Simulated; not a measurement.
**Ca, response to strain**

Start from Ca in the fcc (Cu type) structure (space group Fm-3m, No. 225; relaxed with 0.1 eV smearing).

```
CELL_PARAMETERS angstrom
      0.00000     2.72790     2.72790
      2.72790     0.00000     2.72790
      2.72790     2.72790     0.00000
ATOMIC_POSITIONS crystal
  Ca 0.00000 0.00000 0.00000
```

Cartesian axes are those of the cell as printed.

Strains are applied to the cell and any free atomic positions relax; under biaxial strain the out-of-plane vector relaxes too.

Computed with PBEsol, spin-orbit coupling left out.

Notes on the quantities. energy relative to the base: free energy F; pressure: mean of the normal stresses, compression positive.

```json
[
 {"case": "base", "out-of-plane strain": "–", "energy relative to the base": "0 meV/atom", "shortest interatomic distance": "7.290 bohr", "pressure": "0.0 GPa"},
 {"case": "biaxial strain −3.00 %, plane normal [001], relaxed out of plane", "out-of-plane strain": "+3.66 %", "energy relative to the base": "+4.9 meV/atom", "shortest interatomic distance": "7.072 bohr", "pressure": "0.5 GPa"},
 {"case": "biaxial strain −2.50 %, plane normal [001], relaxed out of plane", "out-of-plane strain": "+3.11 %", "energy relative to the base": "+3.3 meV/atom", "shortest interatomic distance": "7.108 bohr", "pressure": "0.4 GPa"},
 {"case": "biaxial strain −2.00 %, plane normal [001], relaxed out of plane", "out-of-plane strain": "+2.54 %", "energy relative to the base": "+2.1 meV/atom", "shortest interatomic distance": "7.144 bohr", "pressure": "0.3 GPa"},
 {"case": "biaxial strain −1.50 %, plane normal [001], relaxed out of plane", "out-of-plane strain": "+1.95 %", "energy relative to the base": "+1.1 meV/atom", "shortest interatomic distance": "7.181 bohr", "pressure": "0.2 GPa"},
 {"case": "biaxial strain −1.00 %, plane normal [001], relaxed out of plane", "out-of-plane strain": "+1.34 %", "energy relative to the base": "+0.5 meV/atom", "shortest interatomic distance": "7.217 bohr", "pressure": "0.1 GPa"},
 {"case": "biaxial strain +0.50 %, plane normal [001], relaxed out of plane", "out-of-plane strain": "-0.66 %", "energy relative to the base": "+0.1 meV/atom", "shortest interatomic distance": "7.285 bohr", "pressure": "-0.1 GPa"},
 {"case": "biaxial strain +1.00 %, plane normal [001], relaxed out of plane", "out-of-plane strain": "___", "energy relative to the base": "___", "shortest interatomic distance": "___", "pressure": "-0.1 GPa"},
 {"case": "biaxial strain +1.50 %, plane normal [001], relaxed out of plane", "out-of-plane strain": "-2.13 %", "energy relative to the base": "+0.9 meV/atom", "shortest interatomic distance": "7.268 bohr", "pressure": "-0.1 GPa"},
 {"case": "biaxial strain +2.00 %, plane normal [001], relaxed out of plane", "out-of-plane strain": "-2.91 %", "energy relative to the base": "+1.5 meV/atom", "shortest interatomic distance": "7.259 bohr", "pressure": "-0.2 GPa"}
]
```

Task: Complete the table.

Result: 
- biaxial strain +1.00 %, plane normal [001], relaxed out of plane, out-of-plane strain: -1.38 %
- biaxial strain +1.00 %, plane normal [001], relaxed out of plane, energy relative to the base: +0.4 meV/atom
- biaxial strain +1.00 %, plane normal [001], relaxed out of plane, shortest interatomic distance: 7.277 bohr

Whether these cells are dynamically stable was not tested.
